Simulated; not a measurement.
Some atoms of an NVE trajectory of WSi2 (C11b type), cell Si36W18, with the crystal as the starting point, held near 10 GPa [in the run: it stayed crystalline; mean temperature 310 K (target 300 K); density 10.06 g/cm³]; time step 2.0 fs, velocity Verlet. Computed with PBE (plane waves, PAW). On the run's last frame a denser k-mesh moved the forces by 0.060 eV/Å rms, the static pressure by 0.09 GPa and the free energy by 2 meV/atom, which is about how far such values are converged.

| atom | mass (u) | x y z (Å) | v (Å/fs) | F (eV/Å) |
|---|---|---|---|---|
| Si8 | 28.085 | -0.03761 3.10756 2.58081 | 0.000516 0.002774 -0.004930 | -0.0808 0.2679 0.7192 |
| W36 | 183.840 | 4.77753 7.89537 3.99374 | 0.000691 0.000846 0.000551 | -0.5249 0.0880 -0.7675 |
| W48 | 183.840 | 7.92606 4.76906 3.89558 | 0.001151 0.001919 -0.001522 | 1.0626 -0.7915 0.2210 |
| W53 | 183.840 | 6.37937 6.27603 0.03468 | 0.001554 -0.001128 0.000367 | 0.0872 1.5095 0.6061 |

**Question.** Give their positions one step later.

**Answer.** x' = x + vΔt + FΔt²/(2m), with 1 eV/(Å·u) = 0.0096485 Å/fs².
```
atom              x' y' z' (Å)
----  ------------------------
Si8   -0.03664 3.11329 2.57144
W36    4.77886 7.89707 3.99476
W48    7.92847 4.77282 3.89256
W53    6.38248 6.27393 0.03548
```
